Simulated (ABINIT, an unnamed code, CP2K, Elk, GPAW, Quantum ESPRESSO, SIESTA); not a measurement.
## ZnF2 (P4_2/mnm, 6 atoms in the cell) computed with different codes at matched settings

Self-consistent single point.

```
ZnF2
1.0
    4.70000     0.00000     0.00000
    0.00000     4.70000     0.00000
    0.00000     0.00000     3.13000
Zn F
2 4
Direct
  0.00000   0.00000   0.00000
  0.50000   0.50000   0.50000
  0.30300   0.30300   0.00000
  0.80300   0.19700   0.50000
  0.19700   0.80300   0.50000
  0.69700   0.69700   0.00000
```

All programs got the same cell, k-point mesh and kind of occupations (in the unnamed code's words: kpoints.mp_grid.grid = 5 5 7; scf.occupations.method = fermi_dirac; scf.occupations.width = 0.01 eV); potentials, basis and cutoffs are each program's usual ones.

```
code                                                                                                                                model  pressure (GPa)  largest force (eV/Å)  gap on the mesh (eV)  k-points       cutoff
----------------  -----------------------------------------------------------------------------------------------------------------------  --------------  --------------------  --------------------  --------  -----------
Elk                                        PBE, all-electron FP-LAPW, Elk's shipped species files, APW+lo basis with extra local orbitals               –                 0.001                 3.589        24     rgkmax 8
Quantum ESPRESSO                                                          PBE, PseudoDojo standard norm-conserving (PBE) pseudopotentials            5.69                 0.009                 3.719        24        85 Ry
GPAW                                                                                         PBE, GPAW PAW datasets PBE (gpaw-data 1.0.1)               –                 0.015                 3.521        24       950 eV
ABINIT                                                                                                        PBE, PAW (JTH v2.0 PBE PAW)            5.23                 0.015                 3.542        24        30 Ha
SIESTA            GGA PBE, numerical atomic orbitals DZP, PseudoDojo PBE standard norm-conserving potentials (rewritten from UPF to PSML)            4.73                 0.038                 4.329        88  grid 300 Ry
unnamed                                                                                                            PBE, default PAW files            5.53                 0.020                 3.576        24       420 eV
CP2K                                                              PBE, GPW, DZVP-MOLOPT-SR-GTH basis, GTH-PBE potentials (GTH_POTENTIALS)            7.48                 0.246                 3.541        88  grid 600 Ry
```

A dash marks a value that a program does not give, or that is left out as unsure.

Gaps are read on the mesh.

The spread over the programs that give each value: pressure within 2.75 GPa; largest force within 0.245 eV/Å; gap on the mesh within 0.808 eV.

The starting cell has typed, rounded lattice constants, without a prior relaxation at this level. On the unnamed code's run: In the base run, with a pressure of about 6 GPa the cell is away from its equilibrium volume at this level.

Why do the programs differ, and what cannot be compared?

Differences of this kind can come from the potentials, where these differ, and from what each basis and cutoff leave unconverged. The valence holds different numbers of electrons (Quantum ESPRESSO 68, GPAW 52, ABINIT 52, SIESTA 68, the unnamed code 52, CP2K 52). The zero of total energies and Fermi levels follows the potentials and each program's conventions, so they are not compared here. SIESTA and CP2K use small atom-centred bases, whose incompleteness enters pressures, forces and empty levels differently from a plane-wave cutoff. Elk treats all electrons, but the usual bases taken here (sphere radii, linearisation, local orbitals, empty states) were not tested for convergence, so the values are no reference for the others. The unnamed code's pressure is given at a fixed set of plane waves, as the other plane-wave codes print theirs; with its correction for the finite basis it is 6.38 GPa (the shift of 0.85 GPa shows how far the cutoff is from converged). The pressure of GPAW is left out: its cutoff lies under the one at which its stress was checked. The programs reduce the same mesh by symmetry to different extents, which changes the work and not the result. In the pressure, CP2K (by 1.94) lies more than 1 GPa from the median of the plane-wave programs. In the gap, Quantum ESPRESSO (by 0.159) and SIESTA (by 0.770) lie more than 0.12 eV from the median of the plane-wave programs. In the force vectors, CP2K (by 0.261) lies more than 0.08 eV/Å from the median of the plane-wave programs.

Left out of this page: FLEUR (with a known weakness of the program).

Keys are those of the unnamed code.
